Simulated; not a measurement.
Base system: ZnSe in the zinc blende structure (space group F-43m, No. 216; a = 5.7330 Å).

Calculations: unnamed code, PBE, PAW, cutoff 420 eV, no spin-orbit coupling.

Before the change:

| Property | Result |
|---|---|
| Electron mass | 0.090 mₑ (at Γ) |
| Density | 5.09 g/cm³ |
| Band gap | 1.15 eV |
| Hole mass | 0.094, 0.63, 0.63 mₑ (at Γ) |

It is then changed as follows: Mg takes the place of Zn on all its sites; the structure is relaxed again.

Tabulated Pauling electronegativity and covalent radius: Zn 1.65, 1.22 Å; Mg 1.31, 1.41 Å.

Q: Predict the new electron mass, density, band gap and hole mass.

A: The electron mass changes from 0.090 mₑ (at Γ) to 0.19 mₑ (at Γ); the density shrinks by 1.91 g/cm³ (5.09 g/cm³ → 3.18 g/cm³); the band gap increases by 1.39 eV (1.15 eV → 2.54 eV); the hole mass (degenerate bands, along [100]) becomes 0.23, 1.2, 1.2 mₑ (at Γ) (base: 0.094, 0.63, 0.63 mₑ (at Γ)).

Effective masses come from finite differences of ±0.01 Å⁻¹. Whether these cells are dynamically stable was not tested. For MgSe in this form, whether it has been made was not checked. This is not the structure that MgSe has at room temperature and ambient pressure.
